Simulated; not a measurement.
Terminations of the (101) face of MnP-type NiSi against the chemical potential of Ni. Δμ(Ni) runs from -1.01 eV (Si-rich) to 0 (Ni-rich), a span set by the bulk's formation energy; reservoirs: fcc Ni, ferromagnetic, silicon. Values are surface energies in J/m², without vibrational terms. Labels give the top and bottom planes; other terminations than these are not in the comparison.

Computed with PBE (plane waves to 420 eV, PAW).

```
Δμ(Ni) (eV)  2 Ni + Si / 2 Ni + Si (stoichiometric)  Si / Si (stoichiometric)  Si / Si (excess 2 Si)
-----------  --------------------------------------  ------------------------  ---------------------
-1.01                                          1.82                      1.80                   1.88
-0.81                                          1.82                      1.80                   2.00
-0.60                                          1.82                      1.80                   2.13
-0.40                                          1.82                      1.80                   2.25
-0.20                                          1.82                      1.80                   2.38
0.00                                           1.82                      1.80                   2.50
```
